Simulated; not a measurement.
Electronic density of states of amorphous In9Ga9Zn9O36Cu, density 5.71 g/cm³, on a 2×2×2 Γ-centred mesh with a Gaussian width of 0.1 eV; energies count from the Fermi level. Cell and mesh are small, so fine structure isn't converged. Method: PBE, scalar-relativistic without spin-orbit coupling (plane waves to 420 eV, PAW). Sampling: a 2×2×2 Γ-centred mesh; Fermi-Dirac width 0.02 eV; collinear spin, started from a total moment of 1 μB (at the end a net moment of 0.4 μB). In the spin-polarised cell the level spacing at the Fermi energy can part levels of unlike spin. The levels at the Fermi energy are partly filled. A closed spacing in one fast-quenched cell at PBE doesn't show the material to be a metal.

It comes from a melt-quench run on a machine-learned potential (CHGNet), relaxed afterwards by DFT. O atoms were pushed apart under 1.9 Å during the dynamics, to hinder bonds among them. The hot cell started wider than the set density and was brought back towards it in steps. It is the lowest in DFT energy of 2 quenches. It is a model cell: composition and starting density were chosen by hand, and all elements were melted together. No dispersion term was used. Its density started from a set value of 5.95 and ended at 5.71 g/cm³. The simulated quench (nominally 210 K/ps over its main leg) is rapid and tends to freeze in more defects than a deposited or slowly cooled glass has. A cell of this size samples the disorder only roughly. Volume and shape were free in the relaxation. On a 2×2×2 Γ-centred mesh force components of up to 0.76 eV/Å stay, since the relaxation ran on the zone centre alone.

(E - EF (eV), states/(eV atom)): (-12.00, 0.00); (-11.90, 0.00); (-11.80, 0.00); (-11.70, 0.00); (-11.60, 0.00); (-11.50, 0.00); (-11.40, 0.00); (-11.30, 0.00); (-11.20, 0.00); (-11.10, 0.00); (-11.00, 0.00); (-10.90, 0.00); (-10.80, 0.00); (-10.70, 0.00); (-10.60, 0.00); (-10.50, 0.00); (-10.40, 0.00); (-10.30, 0.00); (-10.20, 0.00); (-10.10, 0.00); (-10.00, 0.00); (-9.90, 0.00); (-9.80, 0.00); (-9.70, 0.00); (-9.60, 0.00); (-9.50, 0.00); (-9.40, 0.00); (-9.30, 0.00); (-9.20, 0.00); (-9.10, 0.00); (-9.00, 0.00); (-8.90, 0.01); (-8.80, 0.05); (-8.70, 0.09); (-8.60, 0.10); (-8.50, 0.13); (-8.40, 0.20); (-8.30, 0.28); (-8.20, 0.33); (-8.10, 0.37); (-8.00, 0.38); (-7.90, 0.36); (-7.80, 0.42); (-7.70, 0.49); (-7.60, 0.51); (-7.50, 0.66); (-7.40, 0.78); (-7.30, 0.82); (-7.20, 0.84); (-7.10, 0.97); (-7.00, 1.15); (-6.90, 1.33); (-6.80, 1.37); (-6.70, 1.37); (-6.60, 1.29); (-6.50, 1.24); (-6.40, 1.20); (-6.30, 1.11); (-6.20, 0.97); (-6.10, 0.82); (-6.00, 0.74); (-5.90, 0.65); (-5.80, 0.59); (-5.70, 0.55); (-5.60, 0.58); (-5.50, 0.61); (-5.40, 0.57); (-5.30, 0.58); (-5.20, 0.63); (-5.10, 0.69); (-5.00, 0.63); (-4.90, 0.65); (-4.80, 0.70); (-4.70, 0.66); (-4.60, 0.68); (-4.50, 0.72); (-4.40, 0.71); (-4.30, 0.69); (-4.20, 0.73); (-4.10, 0.72); (-4.00, 0.72); (-3.90, 0.78); (-3.80, 0.82); (-3.70, 0.80); (-3.60, 0.80); (-3.50, 0.80); (-3.40, 0.83); (-3.30, 0.87); (-3.20, 0.96); (-3.10, 0.98); (-3.00, 0.94); (-2.90, 0.97); (-2.80, 0.97); (-2.70, 0.96); (-2.60, 0.84); (-2.50, 0.66); (-2.40, 0.53); (-2.30, 0.35); (-2.20, 0.20); (-2.10, 0.17); (-2.00, 0.19); (-1.90, 0.13); (-1.80, 0.19); (-1.70, 0.26); (-1.60, 0.23); (-1.50, 0.18); (-1.40, 0.13); (-1.30, 0.11); (-1.20, 0.03); (-1.10, 0.00); (-1.00, 0.00); (-0.90, 0.00); (-0.80, 0.00); (-0.70, 0.04); (-0.60, 0.08); (-0.50, 0.03); (-0.40, 0.01); (-0.30, 0.04); (-0.20, 0.07); (-0.10, 0.10); (0.00, 0.10); (0.10, 0.06); (0.20, 0.04); (0.30, 0.04); (0.40, 0.06); (0.50, 0.08); (0.60, 0.11); (0.70, 0.08); (0.80, 0.08); (0.90, 0.08); (1.00, 0.05); (1.10, 0.04); (1.20, 0.04); (1.30, 0.08); (1.40, 0.12); (1.50, 0.15); (1.60, 0.14); (1.70, 0.13); (1.80, 0.12); (1.90, 0.16); (2.00, 0.19); (2.10, 0.19); (2.20, 0.15); (2.30, 0.19); (2.40, 0.27); (2.50, 0.25); (2.60, 0.19); (2.70, 0.22); (2.80, 0.29); (2.90, 0.27); (3.00, 0.24); (3.10, 0.31); (3.20, 0.33); (3.30, 0.29); (3.40, 0.28); (3.50, 0.29); (3.60, 0.24); (3.70, 0.21); (3.80, 0.24); (3.90, 0.31); (4.00, 0.37); (4.10, 0.32); (4.20, 0.28); (4.30, 0.29); (4.40, 0.35); (4.50, 0.40); (4.60, 0.39); (4.70, 0.30); (4.80, 0.34); (4.90, 0.36); (5.00, 0.34); (5.10, 0.35); (5.20, 0.35); (5.30, 0.35); (5.40, 0.29); (5.50, 0.34); (5.60, 0.34); (5.70, 0.33); (5.80, 0.36); (5.90, 0.38); (6.00, 0.37); (6.10, 0.36)
